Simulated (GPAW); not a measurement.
# Several settings converged on MoS2 (R3m, 3 atoms in the cell)

```
CELL_PARAMETERS angstrom
      1.60011     0.92382     6.51451
     -1.60011     0.92382     6.51451
      0.00000    -1.84765     6.51451
ATOMIC_POSITIONS crystal
  Mo 0.00234 0.00234 0.00234
  S  0.41294 0.41294 0.41294
  S  0.25330 0.25330 0.25330
```

Base method: PBE, GPAW PAW datasets PBE (gpaw-data 1.0.1) (plane waves; GPAW).

Base settings: mode = pw; ecut = 600 eV; xc = PBE; kpts = 3 3 3; mesh shift (steps) = 0 0 0; occupations.name = fermi-dirac; occupations.width = 0.01 eV; nbands = -4; convergence.bands = -2; symmetry.symmorphic = false.

The count of work is k-points × plane waves × bands × iterations; it is no time. 

**The cutoff for other potential files**

In this ladder: setups = {Mo: 6}.

The second cell is the first with its lattice scaled by 0.98.

The mesh stays at the base's, so the ladder's end is converged at best in this setting alone.

Only quantities that move along the ladder and can be compared are tabulated; the gap is left out on so coarse a mesh.

| ecut | free energy less the last step's (meV/atom) | energy of the compressed cell less the first (meV/atom) | pressure (GPa) | largest difference of a force vector from the last step's (eV/Å) | count of work / last |
|---|---|---|---|---|---|
| 270 eV | 42.70 | 44.44 | 0.88 | 0.010 | 0.12 |
| 330 eV | 24.30 | 43.84 | 1.13 | 0.003 | 0.14 |
| 420 eV | 14.22 | 43.65 | 1.30 | 0.002 | 0.22 |
| 510 eV | 8.04 | 43.91 | 1.39 | 0.002 | 0.28 |
| 600 eV | 5.45 | 43.94 | 1.44 | 0.002 | 0.39 |
| 720 eV | 2.90 | 43.91 | 1.44 | 0.002 | 0.49 |
| 900 eV | 0.68 | 43.93 | 1.50 | 0.010 | 0.69 |
| 1200 eV | 0.00 | 43.92 | 1.51 | 0.000 | 1.0 |

Coarsest ecut that holds the energy of the compressed cell less the first within 0.2 meV/atom of the last step, with all finer ones: 510 eV, at 0.28 of the last step's count of work; the step before is off by 0.27 meV/atom.

Coarsest ecut that holds the free energy within 5 meV/atom of the last step, with all finer ones: 720 eV; the step before is off by 5.4 meV/atom.

Coarsest ecut that holds the pressure within 0.1 GPa of the last step, with all finer ones: 600 eV, at 0.39 of the last step's count of work; the step before is off by 0.12 GPa.

The energy difference between the two cells stays within 1 meV/atom of the last step's from 270 eV on, the total only from 900 eV on: much of the error is common to both cells and cancels.

**The relaxed cell against the cutoff**

On MoS2 (R3m, 3 atoms in the cell): atoms on their sites.

In this ladder: convergence.density = 1e-05 e/electron; optimizer = BFGS; fmax = 0.05 eV/Å.

The mesh stays at the base's, so the ladder's end is converged at best in this setting alone.

Only quantities that move along the ladder and can be compared are tabulated; the gap is left out on so coarse a mesh.

| ecut | relaxed volume (Å³/atom) | relaxation steps |
|---|---|---|
| 300 eV | 18.292 | 11 |
| 360 eV | 19.026 | 4 |
| 420 eV | 20.496 | 10 |
| 510 eV | 21.690 | 10 |
| 600 eV | 22.212 | 11 |
| 720 eV | 22.393 | 11 |
| 900 eV | 22.423 | 10 |
| 1200 eV | 22.907 | 10 |

Coarsest ecut that holds the relaxed volume within 0.115 Å³/atom: not settled: the last two steps still differ by 0.48 Å³/atom, over half the tolerance, so the ladder does not show it.

At the lowest cutoff the cell relaxes to a volume 20 % smaller than at the highest. PBE lacks dispersion and hardly binds the layers of MoS2, so the spacing between them is very soft: small errors in the stress shift it far, and a relaxation to 0.05 eV/Å can stop well short of the minimum. The volumes therefore mix the cutoff's effect with that of the stopping point, and none of them is a sound value for the real crystal.

On the base run: the starting cell comes from a database of computed structures (which also holds hypothetical and non-ambient phases and stackings), without a prior relaxation at this level. Its lattice was rescaled by up to half a per cent. One atom was moved a little off its site on purpose. In the base run, forces exceed 1 eV/Å.
